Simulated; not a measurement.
**What x(Ni) = 0.25, 8 atoms, Pmmn does to Cu**

The parent structure is Cu (space group P6_3/mmc, No. 194; a = 2.515 Å, c = 8.263 Å; a cell from a computed database, its experimental status unchecked).

The other end (x = 1) is Ni (space group P6_3/mmc, No. 194; ferromagnetic; a model cell): 10.40 Å³/atom, gap zero; this end may not be an ambient phase.

Modification: a fraction x = 0.25 of the Cu sites is given to Ni, ordered in a cell of 8 atoms (starting symmetry Pmmn) and fully relaxed.

All numbers come from plane-wave PAW DFT at the PBEsol level (unnamed code 420 eV), scalar-relativistic without spin-orbit coupling. Γ-centred 18×6×11 mesh, Fermi–Dirac width 0.05 eV, for the changed cell.

```csv
quantity,base,changed,shift
volume per atom,11.32 Å³,11.03 Å³,-0.283 Å³
shortest interatomic distance,2.515 Å,2.479 Å,-0.036 Å
band gap,zero,zero,–
mixing energy (to 0.01 eV only: unlike meshes or grids),–,+0.01 eV/atom,–
deviation of the volume from the linear (Vegard-type) interpolation,–,-0.5 %,–
```

The magnetic state is the one reached from the starting moments; the real material's order can differ, and small cells can't hold many antiferromagnetic ones. These are small ordered cells, not random alloys; other orderings at the same x differ. Stability against distortions was not tested. Starting moments died away, wholly or in part, for x(Ni) = 0.25, 8 atoms, Pmmn; another magnetic solution may exist. Spin-polarised in the final run: Ni; the other runs are not. This is not the structure that Cu has at room temperature and ambient pressure. This is not the structure that Ni has at room temperature and ambient pressure.
